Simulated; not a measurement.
**A computed series for PbTiO3: response to strain**

Consider PbTiO₃ in the cubic perovskite structure (space group Pm-3m, No. 221; a = 3.935 Å). Axes: x, y, z lie along the cube axes.

Strains are applied to the cell and any free atomic positions relax; under biaxial strain the out-of-plane vector relaxes too.

The values are results of plane-wave PAW DFT at the r2SCAN level (unnamed code 500 eV), no SOC, not measurements.

Candidates:
(a) uniaxial strain ε_zz = −1.19 %
(b) isotropic strain +1.20 %
(c) biaxial strain +3.87 %, plane normal [110], relaxed out of plane

Before the change:

The band gap is 1.92 eV.

### Question
Order them by band gap, highest first.

### Answer
(b) isotropic strain +1.20 % (1.96 eV), (a) uniaxial strain ε_zz = −1.19 % (1.85 eV), (c) biaxial strain +3.87 %, plane normal [110], relaxed out of plane (1.77 eV)

With Pb present, leaving out spin-orbit coupling can change the band edges. No phonon test of stability was made. The final runs are not spin-polarised. Many cubic perovskites are stable only at high temperature; tilts and polar distortions were not tested. This is not the structure that PbTiO3 has at room temperature and ambient pressure.
